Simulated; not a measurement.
Band offset of MgSe/KF (110) on BaO by the potential line-up, from a (110) superlattice of 7 layers of MgSe and 7 of KF (both in the rock salt type), in-plane lattice that of BaO; the cell holds Mg7Se7K7F7. Offsets are the edge of KF less that of MgSe.

Methods: PBE (plane waves to 420 eV, PAW); HSE06 (plane waves to 420 eV, PAW). Geometries and values that name no level are of the first. Scalar-relativistic, without spin–orbit coupling; PBE gaps are too small against experiment. Its k-point mesh 6×4×1, Fermi–Dirac width 0.01 eV. HSE06 ran on meshes of its own (5×4×5); its edges and gaps are taken over the mesh and over extra points off it, mostly where PBE has its edges.

```tsv
quantity (eV)	MgSe	KF
valence edge over the bulk's mean potential (HSE06)	1.964	-3.210
conduction edge over the same (HSE06)	4.463	4.500
```

In the superlattice the mean electrostatic potential energy in KF lies +0.164 eV against that in MgSe (PBE).

### Question
Work out the offsets and the type of alignment.

### Answer
Valence: -3.210 − (1.964) + (+0.164) = -5.01 eV. Conduction: 4.500 − (4.463) + (+0.164) = +0.20 eV. The junction is type I (straddling).
